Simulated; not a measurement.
## NH2 on the 1x1 (111) surface of fcc Ag, one in a 2x2 cell, started at the site 'top Ag'

Computed with PBE (plane waves to 420 eV, PAW).

Model: 19-atom slab, 7.1 Å thick at the start under the adsorbate (thin: gaps and levels are the slab's own), 6x6x1 mesh, Fermi-Dirac 0.1 eV, dipole correction, 8 atoms held, the rest relaxed; held to the start's symmetry, so lower structures may exist; spin-polarised, no spin-orbit, no U, no dispersion correction. The starting moment vanished. At the end it is bonded to Ag. In PBE it is, or lies within 0.03 eV of, the lowest of the starts that converged.

```json
{
 "adsorption energy against NH3(g) − ½ H2(g)": "1.16 eV",
 "work_function_of_the_top_face": "3.90 eV",
 "change_of_the_work_function": "-0.54 eV",
 "change_of_the_step_from_the_bottom_to_the_top_vacuum_level_against_the_clean_slab": "-0.56 eV",
 "energy_released_by_relaxation": "0.37 eV",
 "height of the binding atom over the mean of the host atoms within 0.3 Å of the top one": "3.276 bohr",
 "magnetic_moment_of_the_cell": "0.00 μB",
 "nearest_host_atoms_of_the_binding_atom": "Ag at 2.21 Å, Ag at 2.55 Å, Ag at 2.55 Å",
 "largest_move_of_a_host_atom": "0.10 Å",
 "note": "in the relaxation the adsorbate left its starting site by 1.4 Å",
 "cost": "roughly 70 core-minutes"
}
```

A negative adsorption energy means that the adsorbate is more stable on the surface than in its reference.
